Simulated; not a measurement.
Start of a relaxation of SnS2 on SnS2 on SnS2 (SnS2 octahedral (1T); facing S atop S, which symmetry holds and which is mostly a maximum against sliding):

```yaml
crystal:
  lattice:
    - [3.66429, 0.00000, 0.00000]
    - [-1.83214, 3.17337, 0.00000]
    - [0.00000, 0.00000, 33.08000]
  atoms:
    - { symbol: S, position: [0.66667, 0.33333, 0.27207] }
    - { symbol: Sn, position: [0.00000, 0.00000, 0.31681] }
    - { symbol: S, position: [0.33333, 0.66667, 0.36155] }
    - { symbol: S, position: [0.33333, 0.66667, 0.45526] }
    - { symbol: Sn, position: [0.00000, 0.00000, 0.50000] }
    - { symbol: S, position: [0.66667, 0.33333, 0.54474] }
    - { symbol: S, position: [0.66667, 0.33333, 0.63845] }
    - { symbol: Sn, position: [0.00000, 0.00000, 0.68319] }
    - { symbol: S, position: [0.33333, 0.66667, 0.72793] }
```

All values below come from PBE+D3(BJ) (plane waves to 420 eV, PAW). Spin–orbit coupling is left out. Its k-point mesh 9×9×1, Fermi–Dirac width 0.01 eV. A dipole correction is on.

Held fixed: the whole cell; free forces relaxed under 0.012 eV/Å.

What does it relax into, and how much energy is released?

The energy falls by 0.179 eV, and the end has space group P-3m1, which the start had and the run cannot lower; the largest move of an atom within the cell is 0.556 Å (S1).

```yaml
crystal:
  lattice:
    - [3.66429, 0.00000, 0.00000]
    - [-1.83214, 3.17337, 0.00000]
    - [0.00000, 0.00000, 33.08000]
  atoms:
    - { symbol: S, position: [0.66667, 0.33333, 0.25525] }
    - { symbol: Sn, position: [0.00000, 0.00000, 0.30012] }
    - { symbol: S, position: [0.33333, 0.66667, 0.34494] }
    - { symbol: S, position: [0.33333, 0.66667, 0.45518] }
    - { symbol: Sn, position: [0.00000, 0.00000, 0.50000] }
    - { symbol: S, position: [0.66667, 0.33333, 0.54482] }
    - { symbol: S, position: [0.66667, 0.33333, 0.65506] }
    - { symbol: Sn, position: [0.00000, 0.00000, 0.69988] }
    - { symbol: S, position: [0.33333, 0.66667, 0.74475] }
```
